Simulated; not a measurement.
# Element substitutions in Ti3Al

Take Ti3Al (space group P6_3/mmc, No. 194) as the base.

Ti$_{3}$Al is taken in the hexagonal space group P6₃/mmc (No. 194), Pearson symbol hP8. Cell: a = 5.7556 Å, b = 5.7556 Å, c = 4.6550 Å, α = 90.00°, β = 90.00°, γ = 120.00°. Ti on 6h is surrounded by 8 Ti at 2.825–2.931 Å and 4 Al at 2.842–2.878 Å (anticuboctahedral). Al on 2c sees 12 Ti at 2.842–2.878 Å (anticuboctahedral). (Neighbours: up to the widest gap in distance over summed covalent radii, below 1.35, at either atom.)

Each row replaces one element on all its sites; cell and atoms are relaxed.

Calculations: plane-wave PAW DFT at the PBE level (unnamed code 420 eV), scalar-relativistic without spin-orbit coupling.

| change | c/a ratio | lattice parameter a |
|---|---|---|
| base | 0.809 | 5.756 Å |
| Al → Y | 0.760 | 6.327 Å |
| Al → P | 0.817 | 5.521 Å |
| Al → Na | 0.773 | 6.164 Å |

Whether these cells are dynamically stable was not tested. As relaxed here, YTi3, Ti3P and NaTi3 are hypothetical phases, not in the database extracts checked. The final runs are not spin-polarised. Ti3P and NaTi3 have a high density of states at the Fermi level and may be magnetic at this level.
